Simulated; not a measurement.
**Rutile IrO2**

Calculation: PBE (plane waves, PAW).

Numerical settings: plane-wave cutoff 500 eV, 14×8×1 k mesh (along the axes of the cell as run), Fermi–Dirac smearing 0.05 eV, scalar-relativistic PAW data made under PBE.

Cell: relaxed at this level.

| Quantity | Result |
|---|---|
| surface energy of the (110) face | 1.45 J/m² |
| work function of the (110) face | 6.01 eV |

The slab of 24 atoms is relaxed and unreconstructed.

Spin–orbit coupling is not included.

Computed values are for the static lattice.

Cost on a shared machine: very roughly 50 core-minutes.
